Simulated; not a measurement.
An input for Rh 7H (hcchhch) (a stacking that need not occur in nature):

Input:
```yaml
crystal:
  lattice:
    - [2.708218957, 0.0, 0.0]
    - [-1.354109478, 2.345386416, -0.000000035]
    - [0.0, -0.000000232, 15.478760839]
  atoms:
    - { symbol: Rh, position: [0.0, 0.0, 0.0] }
    - { symbol: Rh, position: [0.6666667, 1.3333333, 0.1428571] }
    - { symbol: Rh, position: [0.3333333, 0.6666667, 0.2857143] }
    - { symbol: Rh, position: [0.0, 0.0, 0.4285714] }
    - { symbol: Rh, position: [0.3333333, 0.6666667, 0.5714286] }
    - { symbol: Rh, position: [0.0, 0.0, 0.7142857] }
    - { symbol: Rh, position: [0.6666667, 1.3333333, 0.8571429] }
basis:
  ecutwfc: 420
  ecutrho_ratio: 4
  xc_grid: 2
kpoints:
  mp_grid: { grid: [21, 21, 3] }
hamiltonian:
  xc: pbe
  dispersion: none
  pseudopotentials: { kind: paw }
scf:
  n_extra_bands: 22
  occupations: { method: fermi_dirac, width: 0.05 }
output:
  forces: true
  stress: true
relax:
  f_tol: 0.01
  max_steps: 60
  cell: { stress_tol: 0.03 }
```

Computed with PBE (plane waves to 420 eV, PAW). Scalar-relativistic, without spin–orbit coupling. Its k-point mesh 21×21×3, Fermi–Dirac width 0.05 eV.

Write the closing report of this run, without the band table and long remarks, to eight decimals at most.


```
SCF converged after 9 iterations
Free energy (F): -44820.110693 eV
Harris-Foulkes:  -44820.110693 eV  (|F-HF|=0.00e0)
Internal energy: -44820.025323 eV  (E = F + TS)
E sigma→0 (E₀):  -44820.068008 eV
Entropy (-TS):   -0.085370 eV (-12.196 meV/atom)
Fermi energy:    21.757546 eV
--- Per-component energies (eV) ---
  E_band       = -664.384854
  E_kinetic    = 4009.628867
  E_local      = -11148.111035  (includes V_loc(G=0)·N_el)
  E_nonlocal   = 2482.109300
  E_hartree    = 3918.836395
  E_xc         = -1552.153065
  E_vxc        = -1948.434249  (∫ρ·V_xc dr)
  E_paw        = -25108.114741  (= ΣΔE_a)
  E_vpaw       = -1897.256564  (= ΣTr[D̂ρ^β])
  E_aug_tail   = 0.006038  (compensation charges beyond the density's cutoff)
  E_ewald      = -17422.227082
  E_smearing   = -0.085370  (= −TS)
  E_closure    = 0.000000  (closes the sum)
  Σ components = -44820.110693   (vs F -44820.110693, Δ=0.00e0)
--- Forces (eV/Å), atoms counted from 1 ---
  atom   1  Rh     0.00000000     0.00000000    -0.00058789
  atom   2  Rh    0.00000000     0.00000000    -0.00357666
  atom   3  Rh     0.00000000    0.00000000     0.00357666
  atom   4  Rh    0.00000000    0.00000000     0.00058789
  atom   5  Rh     0.00000000     0.00000000    -0.00217931
  atom   6  Rh     0.00000000     0.00000000     0.00000000
  atom   7  Rh    0.00000000    0.00000000     0.00217931
  max |Σ_I F_I| component: 8.10e-18 eV/Å
--- Stress (GPa, compression-positive) ---
        0.012340       0.000000      0.000000
        0.000000       0.012340      0.000000
       0.000000      0.000000       0.021413
  P = ⅓ Tr σ = 0.0154 GPa (0.154 kbar)
--- Relaxed structure (3 steps of the walk, 3 accepted, 1 SCFs on fresh bases) ---
  F+E_penalty+E_count = -44820.11069327 eV   max|allowed force component| = 3.577e-3 eV/Å   (the final SCF, on the basis selected at the relaxed cell)
  cell:  # Å, volume = 98.5310 Å³
    - [2.71147433, 0.0, 0.0]
    - [-1.35573716, 2.34820565, 0.0]
    - [0.0, 0.0, 15.47501492]
  atoms:
    - { symbol: Rh, position: [0.0, 0.0, 0.00052924] }
    - { symbol: Rh, position: [0.66666667, 1.33333333, 0.14323057] }
    - { symbol: Rh, position: [0.33333333, 0.66666667, 0.28534086] }
    - { symbol: Rh, position: [0.0, 0.0, 0.42804219] }
    - { symbol: Rh, position: [0.33333333, 0.66666667, 0.57212712] }
    - { symbol: Rh, position: [0.0, 0.0, 0.71428571] }
    - { symbol: Rh, position: [0.66666667, 1.33333333, 0.85644431] }
```

Cost: roughly 2.1 core-minutes.
